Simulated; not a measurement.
The parent structure is CuI in the wurtzite structure (space group P6_3mc, No. 186; a = 4.187 Å, c = 6.898 Å). Axes: x lies along a and z along c of the hexagonal cell.

Computed with PBEsol (plane waves to 420 eV, PAW, scalar-relativistic without spin-orbit coupling).

For the base:

- Electron mass = 0.13 mₑ along c, 0.15 mₑ across (at Γ)
- Band gap = 1.22 eV
- Shortest interatomic distance = 2.569 Å
- Gap character = direct at Γ

It is then changed as follows: biaxial strain −0.51 %, plane normal [001], relaxed out of plane (Cartesian); in-plane vectors clamped, the third vector and the atoms free.

What happens to the electron mass?

The electron mass goes from 0.13 mₑ along c, 0.15 mₑ across (at Γ) to 0.13 mₑ out of plane, 0.15 mₑ in plane (at Γ).

Predict the new band gap.

The band gap remains 1.22 eV.

Predict the new shortest interatomic distance.

The shortest interatomic distance drops by 0.004 Å (2.569 Å → 2.565 Å).

Predict the new gap character.

The gap character remains direct at Γ.

With I present, leaving out spin-orbit coupling can change the band edges. Masses are band curvatures over ±0.01 Å⁻¹ around the edge. No phonon test of stability was made. The final runs are not spin-polarised. This is not the structure that CuI has at room temperature and ambient pressure.

The program is a first-principles code.
